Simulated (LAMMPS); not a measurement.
LAMMPS 22 Jul 2025, classical MD, ACE (Cu-PBE-core-rep.ace): Cu, 2048 atoms.

```
Item                                                                                      Result
-----------------------------------------------  -----------------------------------------------
task                                                                                     MD, nve
potential                                                               ACE, Cu-PBE-core-rep.ace
copies of the repeat unit                                                                  8×8×8
shape (slab and sphere leave vacuum in the box)                                             bulk
steps                                                                                        400
timestep                                                                                    1 fs
thermo                                                                                        50
newton                                                                              on (default)
atom_modify sort (bins of 2 Å where set)                                          1000 (default)
comm_style                                                                       brick (default)
box                                                                         28.9 × 28.9 × 28.9 Å
start                                            generated fcc lattice, warmed in an untimed run
```

All runs start from one configuration, warmed at this fixed volume for 300 steps under a thermostat at 900 K. The run at a skin of 2 Å has a mean temperature of 888 K and a mean pressure of 8.0 GPa.

Each setting ran once; only counts and results are compared.

With neigh_modify every 1 delay 0 check yes, skins of 0.1, 0.3, 0.5, 1, 1.5, 2, 3 Å were run. Further schedules:
- skin 0.3 Å, every 20 delay 0 check no
- skin 1 Å, every 10 delay 0 check yes
- skin 0.3 Å, every 1 delay 10 check yes
- skin 2 Å, every 10 delay 0 check yes
- skin 2 Å, every 1 delay 10 check yes
- skin 0.3 Å, every 100 delay 0 check no
- skin 0.3 Å, every 10 delay 0 check yes

A schedule rebuilds too seldom if it shows a dangerous build, rebuilds less often than the check at every step does at that skin, or fails.

### Question
Which schedules can miss pairs here, and how do rebuilds depend on the skin?

### Answer
With the check at every step the rebuilds are 102 at 0.1 Å, 37 at 0.3 Å, 23 at 0.5 Å, 11 at 1 Å, 6 at 1.5 Å, 3 at 2 Å, 0 at 3 Å. Too seldom: skin 1 Å, every 10 delay 0 check yes; skin 0.3 Å, every 20 delay 0 check no; skin 0.3 Å, every 1 delay 10 check yes; skin 0.3 Å, every 100 delay 0 check no; skin 0.3 Å, every 10 delay 0 check yes.

| setting | rebuilds | dangerous builds | list entries an atom | change of the total energy (meV/atom) |
|---|---|---|---|---|
| skin 0.1 Å, every 1 delay 0 check yes | 102 | — | 146 | under 0.001 |
| skin 0.3 Å, every 1 delay 0 check yes | 37 | — | 161 | under 0.001 |
| skin 0.5 Å, every 1 delay 0 check yes | 23 | — | 176 | under 0.001 |
| skin 1 Å, every 1 delay 0 check yes | 11 | — | 207 | under 0.001 |
| skin 1.5 Å, every 1 delay 0 check yes | 6 | — | 241 | under 0.001 |
| skin 2 Å, every 1 delay 0 check yes | 3 | — | 308 | under 0.001 |
| skin 3 Å, every 1 delay 0 check yes | 0 | — | 389 | under 0.001 |
| skin 0.3 Å, every 20 delay 0 check no | 20 | not counted | 161 | under 0.001 |
| skin 1 Å, every 10 delay 0 check yes | 10 | 0 | 207 | under 0.001 |
| skin 0.3 Å, every 1 delay 10 check yes | 37 | 13 | 161 | under 0.001 |
| skin 2 Å, every 10 delay 0 check yes | 3 | 0 | 308 | under 0.001 |
| skin 2 Å, every 1 delay 10 check yes | 3 | 0 | 308 | under 0.001 |
| skin 0.3 Å, every 100 delay 0 check no | 4 | not counted | 161 | −0.14 |
| skin 0.3 Å, every 10 delay 0 check yes | 26 | 13 | 161 | under 0.001 |

Where the energy changes as in the checked runs, the late rebuilds cost nothing that shows in this run. List entries are as LAMMPS prints them (Ave neighs/atom).
